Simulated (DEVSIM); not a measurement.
Device: TiN/SiO2/p-Si capacitor, at 300 K.

```csv
layer (left to right),material,thickness (nm),Na (cm⁻³)
1,SiO2,12.0,-
2,Si,570,1e18
```

Metal gate on the left, work function 4.7 eV. Fixed charge at the semiconductor interface 0 cm⁻² (in units of +e); no interface traps.

The device is made up for the run: typed textbook-type constants, with dimensions and the other settings drawn at random. Values at 300 K.

```csv
parameter,SiO2,Si
gap (eV),9,1.124
affinity (eV),0.9,4.05
permittivity,3.9,11.7
Nc (cm⁻³),-,2.86e19
Nv (cm⁻³),-,3.1e19
```

Simulated with DEVSIM: 1D Poisson equation in equilibrium, Boltzmann statistics, complete ionisation; no quantum confinement or tunnelling. Metal contacts follow the ideal Schottky-Mott rule: no Fermi-level pinning, no interface dipoles.

The interface trap density was swept, all else fixed.

| interface trap density (cm^-2 eV^-1) | minimum of the low-frequency capacitance (μF/cm²) | flat-band voltage (V) |
|---|---|---|
| 0 | 0.153 | -0.39 |
| 1e10 | 0.153 | -0.39 |
| 1e11 | 0.157 | -0.42 |
| 3e11 | 0.163 | -0.50 |
| 1e12 | 0.181 | -0.77 |
| 2e12 | 0.199 | -1.16 |

From the first row to the last the minimum of the low-frequency capacitance goes from 0.153 to 0.199. From the first row to the last the flat-band voltage goes from -0.39 to -1.16.
